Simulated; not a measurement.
Take PbS in the rock salt structure (space group Fm-3m, No. 225; a = 5.903 Å) as the base.

The other end (x = 1) is PbTe in the rock salt structure (space group Fm-3m, No. 225): 33.42 Å³/atom, gap 0.65 eV.

Method: PBEsol, spin-orbit coupling left out.

Te replaces a fraction x of S; each row is one arrangement (x, atoms in the cell, starting space group or random), fully relaxed.

One change was made to it. Results:

```tsv
quantity	base	after
mixing energy	–	+17 meV/atom
shortest interatomic distance	2.951 Å	2.990 Å
gap character (in this cell's own zone, which can be folded)	–	indirect, A → L
band gap	0.19 eV	0.45 eV
```

### Question
Which change produced these results?
A) x(Te) = 0.75, 8 atoms, I4/mmm
B) x(Te) = 0.75, 8 atoms, P4/mmm
C) x(Te) = 0.667, 6 atoms, P-3m1

### Answer
C, x(Te) = 0.667, 6 atoms, P-3m1. For comparison, the mixing energy in the other runs: x(Te) = 0.75, 8 atoms, P4/mmm gives +0.05 eV/atom; x(Te) = 0.75, 8 atoms, I4/mmm gives +0.04 eV/atom.

Each cell is one ordered arrangement of few atoms, which overstates ordering effects compared with a random alloy. With Pb and Te present, leaving out spin-orbit coupling can change the band edges. Stability against distortions was not tested. The zero or small gap of PbS and Pb4Te3S can change with the level of theory. k-point labels follow each cell's own Brillouin zone.
